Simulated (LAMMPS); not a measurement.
SiO2 (quartz) at 2880 K and zero pressure, started from the crystal, with several potentials, in cells of their own sizes.

Models:
- SiO.1990.vashishta: classical MD, pair style vashishta, file SiO.1990.vashishta (LAMMPS); P. Vashishta, R. K. Kalia, J. P. Rino, and I. Ebbsjo, Phys. Rev. B 41, 12197 (1990).
- SiO.1994.vashishta: classical MD, pair style vashishta, file SiO.1994.vashishta (LAMMPS); Nakano, Kalia, and Vashishta, J. Non-Crystal. Solids, v. 171, p. 157 (1994)
- SiO.tersoff: classical MD, pair style tersoff, file SiO.tersoff (LAMMPS); S. Mumetoh et al, Comp Mat Sci, 39, 334-339 (2007)
- ionic pair potential bks1990: classical MD, Buckingham potential of van Beest, Kramer and van Santen, Phys. Rev. Lett. 64, 1955 (1990), used with rigid ions (no shells), PPPM sums, short-range terms cut at 10 Å, modified for these runs by an r^-4 repulsive force inside the short-range force's maximum (LAMMPS)

```json
[
 {"potential": "ionic pair potential bks1990", "state": "solid that has left the starting structure; no diffusion seen in 21 ps", "volume": "13.342 ± 0.007 Å³/atom", "first peak of g(r), O-Si": "1.60 Å, height 10.3", "coordination number of O by Si": "2.00 (counted to 2.46 Å)", "mean phonon frequency": "17.8 THz", "rough cost (ms per atom and simulated ps)": "3 to 10"},
 {"potential": "SiO.tersoff", "state": "crystal; no diffusion seen in 30 ps", "volume": "14.257 ± 0.005 Å³/atom", "first peak of g(r), O-Si": "1.65 Å, height 11.0", "coordination number of O by Si": "2.00 (counted to 2.30 Å)", "mean phonon frequency": "-", "rough cost (ms per atom and simulated ps)": "1 to 3"},
 {"potential": "SiO.1990.vashishta", "state": "solid that has left the starting structure; no diffusion seen in 30 ps", "volume": "13.327 ± 0.004 Å³/atom", "first peak of g(r), O-Si": "1.61 Å, height 11.0", "coordination number of O by Si": "2.00 (counted to 2.54 Å)", "mean phonon frequency": "18.7 THz", "rough cost (ms per atom and simulated ps)": "10 to 30"},
 {"potential": "SiO.1994.vashishta", "state": "crystal; no diffusion seen in 30 ps", "volume": "14.139 ± 0.005 Å³/atom", "first peak of g(r), O-Si": "1.61 Å, height 10.9", "coordination number of O by Si": "-", "mean phonon frequency": "17.9 THz", "rough cost (ms per atom and simulated ps)": "3 to 10"}
]
```

Costs are rough: whole-run CPU time with set-up and analysis, from shared machines, in bands a factor of about three wide.

Caution (rows SiO.tersoff; SiO.1994.vashishta): in nature this polymorph isn't the stable one over the whole range of temperature at this pressure, and short runs keep a crystal in its starting form.

Caution (rows SiO.tersoff; SiO.1994.vashishta): a run this short can hold a crystal over, or a liquid under, the potential's own melting point, which these runs don't give.

States go by the mean squared displacement: a species diffuses where it passes 1.5 Å², still rises and gives D over 1e-6 cm²/s; a crystal has left its structure where atoms lie 0.35 Å off their sites on average or a cubic box changes its shape by 3 %, or the axial ratios of another lie 8 % off the starting cell's, which the potential's own relaxation can also do.

The ± values are statistical; the model's systematic error is not in them.
